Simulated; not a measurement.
The parent structure is AlSb in the zinc blende structure (space group F-43m, No. 216).

```
CELL_PARAMETERS angstrom
      0.00000     3.07861     3.07861
      3.07861     0.00000     3.07861
      3.07861     3.07861     0.00000
ATOMIC_POSITIONS crystal
  Sb 0.75000 0.75000 0.75000
  Al 0.00000 0.00000 0.00000
```

Levels (PAW, earlier PAW set): PBEsol (420 eV, no spin-orbit coupling); r2SCAN (500 eV, no spin-orbit coupling); HSE06 (420 eV, no SOC); PBEsol+SOC (420 eV, spin-orbit coupling included); HSE06+SOC (420 eV, with spin-orbit coupling).

One geometry, relaxed with PBEsol, under each level:

Notes on the quantities. hole mass: degenerate bands, along [100].

The valence-band top lists the three highest levels at Γ (Kramers pairs under SOC), from the VBM.

| level | band gap | lowest conduction level above the VBM at special points | valence-band top at Γ | electron mass | hole mass | pressure |
|---|---|---|---|---|---|---|
| PBEsol | 1.14 eV | X 1.15 eV; L 1.28 eV; Γ 1.48 eV; U 1.63 eV | 0.00, 0.00, 0.00 eV | 2.8 mₑ along k, 0.22 mₑ across (off the special points) | 0.086, 0.35, 0.35 mₑ (at Γ) | 0.01 GPa |
| r2SCAN | … | … | – | … | … | … |
| HSE06 | 1.77 eV | X 1.78 eV; L 1.97 eV; Γ 2.32 eV | – | – | – | – |
| PBEsol+SOC | 0.93 eV | X 0.93 eV; L 1.07 eV; Γ 1.27 eV; U 1.41 eV | 0.00, 0.00, -0.68 eV | 2.8 mₑ along k, 0.23 mₑ across (off the special points) | 0.098, 0.32 mₑ (at Γ) | 0.00 GPa |
| HSE06+SOC | … | … | … | – | – | – |

Question: Give the withheld r2SCAN and HSE06+SOC results.

Answer: 
- r2SCAN, band gap: 1.49 eV
- r2SCAN, lowest conduction level above the VBM at special points: X 1.51 eV; L 1.72 eV; Γ 2.12 eV; U 1.99 eV
- r2SCAN, electron mass: 1.1 mₑ along k, 0.21 mₑ across (off the special points)
- r2SCAN, hole mass: 0.11, 0.34, 0.34 mₑ (at Γ)
- r2SCAN, pressure: 0.56 GPa
- HSE06+SOC, band gap: 1.54 eV
- HSE06+SOC, lowest conduction level above the VBM at special points: X 1.55 eV; L 1.74 eV; Γ 2.10 eV
- HSE06+SOC, valence-band top at Γ: 0.00, 0.00, -0.72 eV

Single points use the geometry relaxed with PBEsol. Their cutoffs differ, which shifts pressures a little. The hybrid gap comes from the SCF mesh plus the semilocal run's edge points and a few special points and is an upper bound. Differences between runs with and without spin-orbit coupling are approximate. With Sb present, leaving out spin-orbit coupling can change the band edges. Effective masses come from finite differences of ±0.01 Å⁻¹. Along k means along the line from Γ to the band edge. No phonon test of stability was made.
